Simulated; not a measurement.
We consider Ca3P2 (model structure, started from the A-La2O3 type, P-3m1, No. 164, 5 atoms in the cell), described by dielectric-dependent PBEsol hybrid (plane waves, PAW).

Run with plane-wave cutoff 460 eV, 6×6×4 k mesh (along the axes of the cell as run), Fermi–Dirac smearing 0.01 eV, exact-exchange fraction 0.127 as found, scalar-relativistic PAW data made under PBE.

Cell (relaxed with PBEsol):

```yaml
crystal:
  lattice:
    - [4.70369, 0.00000, 0.00000]
    - [-2.35185, 4.07352, 0.00000]
    - [0.00000, 0.00000, 6.58015]
  atoms:
    - { symbol: P, position: [0.33333, 0.66667, 0.22249] }
    - { symbol: P, position: [0.66667, 0.33333, 0.77751] }
    - { symbol: Ca, position: [0.00000, 0.00000, 0.00000] }
    - { symbol: Ca, position: [0.33333, 0.66667, 0.67123] }
    - { symbol: Ca, position: [0.66667, 0.33333, 0.32877] }
```

Task: Predict the band gap and smallest direct gap on the k points sampled.

Result: 
band gap: 1.51 eV (on the SCF k mesh) (indirect)
smallest direct gap on the k points sampled: 2.35 eV

Note: the relaxation could raise the start's symmetry but not lower it, so the cell can be a saddle point; cell and atoms aren't relaxed at this level (largest force component 0.03 eV/Å).

The computed numbers hold no vibrational or temperature effects.

The result took about 5 core-minutes (a rough figure).

A model structure was made by putting elements into a prototype or built by hand; it is no filed structure, need not be a known phase, and can be a saddle point held by its symmetry.
